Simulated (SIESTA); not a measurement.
# SIESTA run on LaBr3 (P6_3/m, 8 atoms in the cell): self-consistent single point

Computed with GGA PBEsol, numerical atomic orbitals DZP, PseudoDojo PBEsol standard norm-conserving potentials (rewritten from UPF to PSML) (SIESTA).

This input was run:

```
# files in the folder: Br.psml La.psml (PseudoDojo PBEsol standard)
SystemName  LaBr3
SystemLabel labr3

NumberOfAtoms                8
NumberOfSpecies              2
%block ChemicalSpeciesLabel
  1 35 Br
  2 57 La
%endblock ChemicalSpeciesLabel
LatticeConstant              1.0 Ang
%block LatticeVectors
     7.964800000    0.000000000    0.000000000
    -3.982400000    6.897719000    0.000000000
     0.000000000    0.000000000    4.511900000
%endblock LatticeVectors
AtomicCoordinatesFormat      Fractional
%block AtomicCoordinatesAndAtomicSpecies
     0.385060000    0.298780000    0.250000000  1
     0.086280000    0.385060000    0.750000000  1
     0.701220000    0.086280000    0.250000000  1
     0.614940000    0.701220000    0.750000000  1
     0.913720000    0.614940000    0.250000000  1
     0.298780000    0.913720000    0.750000000  1
     0.333333000    0.666667000    0.250000000  2
     0.666667000    0.333333000    0.750000000  2
%endblock AtomicCoordinatesAndAtomicSpecies

XC.functional                GGA
XC.authors                   PBEsol
PAO.BasisSize                DZP
PAO.EnergyShift              0.01 Ry
MeshCutoff                   400 Ry
%block kgrid.MonkhorstPack
    3   0   0  0.0
    0   3   0  0.0
    0   0   5  0.0
%endblock kgrid.MonkhorstPack
OccupationFunction           FD
ElectronicTemperature        0.1 eV

MaxSCFIterations             150
SCF.Mixer.Method             Pulay
SCF.Mixer.Weight             0.2
SCF.Mixer.History            6
SCF.DM.Tolerance             1.0E-05
Diag.ParallelOverK           true
WriteForces                  true
```

Output, abridged:

```
reinit: Reading from file input.fdf

reinit: System Name: LaBr3
reinit: System Label: labr3

coor:   Atomic-coordinates input format  =     Fractional

siesta: Atomic coordinates (Bohr) and species
siesta:      3.54714   3.89454   2.13156  1        1
siesta:     -1.59920   5.01918   6.39469  1        2
siesta:      9.90495   1.12464   2.13156  1        3
siesta:      3.97851   9.14026   6.39469  1        4
siesta:      9.12484   8.01562   2.13156  1        5
siesta:     -2.37931  11.91016   6.39469  1        6
siesta:     -0.00001   8.68987   2.13156  2        7
siesta:      7.52565   4.34493   6.39469  2        8

siesta: System type = bulk

initatomlists: Number of atoms, orbitals, and projectors:      8   116   172

siesta: ******************** Simulation parameters ****************************
redata: Spin configuration                          = none
redata: Time-Reversal Symmetry                      = T
redata: Number of Atomic Species                    =        2
redata: Mesh Cutoff                                 =   400.0000 Ry
redata: Net charge of the system                    =     0.0000 |e|
redata: Min. number of SCF Iter                     =        0
redata: Max. number of SCF Iter                     =      150
redata: SCF convergence failure will abort job
redata: SCF mix quantity                            = Hamiltonian
redata: Mix DM or H after convergence               =   F
redata: Recompute H after scf cycle                 =   F
redata: Mix DM in first SCF step                    =   T
redata: No kicks to SCF
redata: DM Mixing Weight for Kicks                  =     0.5000
redata: Require Harris convergence for SCF          =   F
redata: Harris energy tolerance for SCF             =     0.000100 eV
redata: Require DM convergence for SCF              =   T
redata: DM tolerance for SCF                        =     0.000010
redata: Require EDM convergence for SCF             =   F
redata: EDM tolerance for SCF                       =     0.001000 eV
redata: Require H convergence for SCF               =   T
redata: Hamiltonian tolerance for SCF               =     0.001000 eV
redata: Require (free) Energy convergence for SCF   =   F
redata: (free) Energy tolerance for SCF             =     0.000100 eV
redata: Using DFT-D3 dispersion                     =   F
redata: Using Saved Data (generic)                  =   F
redata: Method of Calculation                       = Diagonalization
redata: Electronic Temperature                      =  1160.4518 K
redata: Number of TDED substeps                     =        3
redata: Dynamics option                             = Single-point calculation
redata: Save all siesta data in one NC              =   F
redata: ***********************************************************************

%block SCF.Mixers
  Pulay
%endblock SCF.Mixers

%block SCF.Mixer.Pulay
  # Mixing method
  method pulay
  variant stable

  # Mixing options
  weight 0.2000
  weight.linear 0.2000
  history 6
%endblock SCF.Mixer.Pulay

DM_history_depth set to one: no extrapolation allowed by default for geometry relaxation
Size of DM history Fstack: 1
Total number of electrons:    64.000000
Total ionic charge:    64.000000

* ProcessorY, Blocksize:    1  64

* Orbital distribution balance (max,min):   116   116

 Kpoints in:           27 . Kpoints trimmed:           23

siesta: k-grid: Number of k-points = 23
siesta: k-points from Monkhorst-Pack grid
siesta: k-cutoff (effective) =    11.280 Ang
siesta: k-point supercell and displacements
siesta: k-grid:     3     0     0      0.000
siesta: k-grid:     0     3     0      0.000
siesta: k-grid:     0     0     5      0.000

diag: Algorithm                                     = D&C
diag: Parallel over k                               =   F
diag: Use parallel 2D distribution                  =   F
diag: Parallel block-size                           = 64
diag: Parallel distribution                         =     1 x     1
diag: Used triangular part                          = Lower
diag: Absolute tolerance                            =  0.100E-15
diag: Orthogonalization factor                      =  0.100E-05
diag: Memory factor                                 =  1.0000

superc: Internal auxiliary supercell:     3 x     3 x     5  =      45
superc: Number of atoms, orbitals, and projectors:    360   5220   7740

                        Single-point calculation

superc: Internal auxiliary supercell:     3 x     3 x     5  =      45
superc: Number of atoms, orbitals, and projectors:    360   5220   7740

outcell: Unit cell vectors (Ang):
        7.964800    0.000000    0.000000
       -3.982400    6.897719    0.000000
        0.000000    0.000000    4.511900

outcell: Cell vector modules (Ang)   :    7.964800    7.964800    4.511900
outcell: Cell angles (23,13,12) (deg):     90.0000     90.0000    120.0000
outcell: Cell volume (Ang**3)        :    247.8791
new_DM -- step:     1
Initializing Density Matrix...

Attempting to read DM from file... Failed...
DM filled with atomic data:

InitMesh: MESH = 90 x 90 x 60 = 486000
InitMesh: Mesh cutoff (required, used) =   400.000   470.518 Ry

stepf: Fermi-Dirac step function

        iscf     Eharris(eV)        E_KS(eV)     FreeEng(eV)     dDmax    Ef(eV) dHmax(eV)
   scf:    1    -4496.927137    -4487.691334    -4487.691334  1.594419 -3.964454  3.586271
   scf:    2    -4488.478925    -4488.122756    -4488.122756  0.044551 -4.051032  2.183893
   scf:    3    -4488.437119    -4488.332595    -4488.332595  0.061749 -4.195926  0.358016
   scf:    4    -4488.366880    -4488.355782    -4488.355782  0.020537 -4.256210  0.173128
   scf:    5    -4488.352650    -4488.356175    -4488.356175  0.008356 -4.281922  0.122131
   scf:    6    -4488.358193    -4488.358007    -4488.358007  0.002911 -4.275126  0.029541
   scf:    7    -4488.358116    -4488.358077    -4488.358077  0.001198 -4.273702  0.002705
   scf:    8    -4488.358078    -4488.358077    -4488.358077  0.000046 -4.274009  0.001811
   scf:    9    -4488.358078    -4488.358078    -4488.358078  0.000034 -4.274460  0.000042
   scf:   10    -4488.358078    -4488.358078    -4488.358078  0.000004 -4.274454  0.000025

SCF Convergence by DM+H criterion
max |DM_out - DM_in|         :     0.0000039674
max |H_out - H_in|      (eV) :     0.0000249669
SCF cycle converged after 10 iterations

Using DM_out to compute the final energy and forces

siesta: E_KS(eV) =            -4488.3581

siesta: E_KS - E_eggbox =     -4488.3581

siesta: Atomic forces (eV/Ang):
     1   -0.002384    0.031045    0.000000
     2   -0.028074    0.013448    0.000000
     3   -0.025677   -0.017593    0.000000
     4    0.002384   -0.031045    0.000000
     5    0.028074   -0.013448    0.000000
     6    0.025677    0.017593    0.000000
     7    0.000030   -0.000022   -0.000000
     8   -0.000030    0.000022   -0.000000
   Tot   -0.000000    0.000000   -0.000000
   Max    0.031045
   Res    0.015565    sqrt( Sum f_i^2 / 3N )
   Max    0.031045    constrained

Stress tensor Voigt[x,y,z,yz,xz,xy] (kbar):       19.63       19.63       17.07        0.00        0.00        0.00
(Free)E + p*V (eV/cell)    -4491.2628
Target enthalpy (eV/cell)    -4488.3581

siesta: Program's energy decomposition (eV):
siesta: Ebs     =      -924.916614
siesta: Eions   =      7070.481245
siesta: Ena     =      2083.156016
siesta: Ekin    =      1155.120985
siesta: Enl     =       589.018842
siesta: Eso     =         0.000000
siesta: Edftu   =         0.000000
siesta: DEna    =        49.253461
siesta: DUscf   =         0.838430
siesta: DUext   =         0.000000
siesta: Ex      =     -1178.625356
siesta: Ec      =      -116.639211
siesta: Exc     =     -1295.264567
siesta: Eharris =     -4488.358078
siesta: Etot    =     -4488.358078
siesta: FreeEng =     -4488.358078

siesta: Stress tensor (static) (eV/Ang**3):
siesta:     0.012249    0.000001    0.000000
siesta:     0.000001    0.012249    0.000000
siesta:     0.000000    0.000000    0.010656

siesta: Cell volume =        247.879059 Ang**3

siesta: Pressure (static):
siesta:                Solid            Molecule  Units
siesta:          -0.00012763         -0.00012742  Ry/Bohr**3
siesta:          -0.01171818         -0.01169893  eV/Ang**3
siesta:         -18.77460171        -18.74375822  kBar
```

The run converged in 10 iterations.

The starting cell comes from a database of published, mostly measured structures (it also holds non-ambient and calculated ones), without a prior relaxation at this level. Values carry the incompleteness of an atom-centred basis.

Cost on one core of a shared machine: roughly 60 s.
